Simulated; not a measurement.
A set of cells, compared by their band gap.

Cell A: CaO (rock salt, Fm-3m), 2 atoms in the cell, k-point mesh 12×12×12 on the run's own vectors.
Space group Fm-3m (No. 225); a = 4.8302 Å, b = 4.8302 Å, c = 4.8302 Å, α = 90.00°, β = 90.00°, γ = 90.00°

```json
[
 {"atom": "Ca", "site": "4a", "symmetry": "m-3m", "x": "0.0000", "y": "0.0000", "z": "0.0000"},
 {"atom": "O", "site": "4b", "symmetry": "m-3m", "x": "0.5000", "y": "0.5000", "z": "0.5000"}
]
```
(The calculation used a cell of 2 atoms; values per cell refer to that cell.)

Cell B: SrO (rock salt, Fm-3m), 2 atoms in the cell, k-point mesh 12×12×12 on the run's own vectors.
```yaml
crystal:
  lattice:
    - [0.00000, 2.59758, 2.59758]
    - [2.59758, 0.00000, 2.59758]
    - [2.59758, 2.59758, 0.00000]
  atoms:
    - { symbol: Sr, position: [0.00000, 0.00000, 0.00000] }
    - { symbol: O, position: [0.50000, 0.50000, 0.50000] }
```

All numbers come from an electronic-structure code, plane waves with PAW, its PAW set soft_1, cutoff 500 eV. The structures are at rest with PBE; other levels are single points on them. Neutral cells; Fermi-Dirac smearing of at most 0.05 eV in the solids, energies taken to zero width. The lattices are those relaxed with PBE, so at other levels the solids can be strained. Spin-orbit coupling is left out. A dispersion term ran beside these levels; it doesn't touch the electrons. Gaps are highest filled to lowest empty Kohn-Sham level on the run's k-point mesh, states of defects and surfaces included; edges off the mesh make the true gap smaller, and under 0.08 eV counts as none; a gap is called direct where the least direct separation is within 0.02 eV of it.

Q: Give the band gap (eV) at the level r2SCAN, cell by cell.

A: 
```tsv
system	r2SCAN
A	4.20 (indirect)
B	3.81 (indirect)
```

With r2SCAN the value of A exceeds that of B by 0.39 eV.
